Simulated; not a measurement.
**Co under a change: non-magnetic**

Base system: Co in the hcp (Mg type) structure (space group P6_3/mmc, No. 194; a = 2.4573 Å, c = 3.9686 Å; ferromagnetic).

Modification: spin polarisation is switched off and the cell is relaxed again.

All numbers come from PBEsol, no spin-orbit coupling. k-mesh 22×22×12 (Γ-centred); smearing 0.05 eV (Fermi–Dirac).

The volume per atom decreases by 0.47 Å³ to 9.91 Å³ and the lattice parameter a drops by 3.7 pm to 242.0 pm. The c/a ratio is nearly the same (1.613 against 1.615 in the base) and the space group (of the atoms, moments ignored) stays P6_3/mmc (No. 194). The shortest interatomic distance shrinks by 3.8 pm to 240.1 pm and the energy rises by 0.17 eV/atom. The band gap stays zero.

Final structure:

```
CELL_PARAMETERS angstrom
      2.42045     0.00000     0.00000
     -1.21022     2.09617     0.00000
      0.00000     0.00000     3.90492
ATOMIC_POSITIONS crystal
  Co 0.66667 0.33333 0.25000
  Co 0.33333 0.66667 0.75000
```

Real hcp cobalt is ferromagnetic, like the base; the non-magnetic state is hypothetical. No phonon test of stability was made. The base started in P-3m1 and relaxed to P6_3/mmc at this level. Spin-polarised in the final run: base; the other runs are not.
